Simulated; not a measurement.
Band offset of AlN/GaN (10-10) on AlN by the potential line-up, from a (10-10) superlattice of 3 layers of AlN and 5 of GaN (both in the wurtzite type), in-plane lattice that of AlN; the cell holds Al6N16Ga10. Offsets are the edge of GaN less that of AlN.

Values marked by level come from PBE (plane waves to 420 eV, PAW); HSE06 (plane waves to 420 eV, PAW). Geometries and values that name no level are of the first. Spin–orbit coupling is left out; PBE gaps are too small against experiment. Its k-point mesh 8×5×1, Fermi–Dirac width 0.01 eV. HSE06 ran on meshes of its own (6×4×4); its edges and gaps are taken over the mesh and over extra points off it, mostly where PBE has its edges.

```tsv
quantity (eV)	AlN	GaN
valence edge over the bulk's mean potential (HSE06)	2.729	3.883
conduction edge over the same (HSE06)	8.110	7.096
```

In the superlattice the mean electrostatic potential energy in GaN lies -0.291 eV against that in AlN (PBE).

Task: Work out the offsets and the type of alignment.

Result: Valence: 3.883 − (2.729) + (-0.291) = +0.86 eV. Conduction: 7.096 − (8.110) + (-0.291) = -1.30 eV. The junction is type I (straddling).
